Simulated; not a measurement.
**What uniaxial strain ε_zz = −1.00 % does to Li2S**

Consider Li₂S in the anti-fluorite structure (space group Fm-3m, No. 225; a = 5.706 Å). Axes: x, y, z lie along the cube axes.

Now apply this change: the cell is compressed by 1.00 % along z with no lateral relaxation, atoms relaxed at fixed cell.

All numbers come from an electronic-structure code, PBE, PAW, cutoff 420 eV, no spin-orbit coupling. Γ-centred 10×10×10 mesh, Fermi–Dirac width 0.05 eV.

| quantity | base | changed | shift |
|---|---|---|---|
| volume per atom | 15.48 Å³ | 15.32 Å³ | -0.155 Å³ |
| shortest interatomic distance | 2.471 Å | 2.462 Å | -0.0082 Å |
| energy relative to the base (free energy F) | 0 meV/atom | +0.4 meV/atom | +0.4 meV/atom |
| pressure (mean of the normal stresses, compression positive) | 0.00 GPa | 0.42 GPa | +0.42 GPa |
| band gap | 3.39 eV | 3.34 eV | -0.056 eV |
| gap character | – | indirect, Γ → M | – |
| smallest direct gap | 4.25 eV | 4.27 eV | +0.030 eV |
| electron mass | 0.64 mₑ along k, 0.34 mₑ across (at X) | 0.62 mₑ along k, 0.34 mₑ across (at X) | – |
| hole mass | – | 0.48 mₑ along z, 0.94 mₑ across (at Γ) | – |
| valence-band top at Γ (three highest levels, from the VBM) | 0.00, 0.00, 0.00 eV | 0.00, -0.03, -0.03 eV | – |
| stress (xx, yy, zz, yz, xz, xy; compression positive) | – | (0.20, 0.20, 0.85, 0.00, 0.00, 0.00) GPa | – |

Final structure:

```xyz
3
Lattice="0.0000 2.8528 2.8243 2.8528 0.0000 2.8243 2.8528 2.8528 0.0000" Properties=species:S:1:pos:R:3 pbc="T T T"
Li     1.4264     1.4264     1.4122
Li     4.2792     4.2792     4.2365
S      0.0000     0.0000     0.0000
```

Masses are band curvatures over ±0.01 Å⁻¹ around the edge. Along k means along the line from Γ to the band edge. No phonon test of stability was made. Labels are those of the standard path for the cell's own space group.
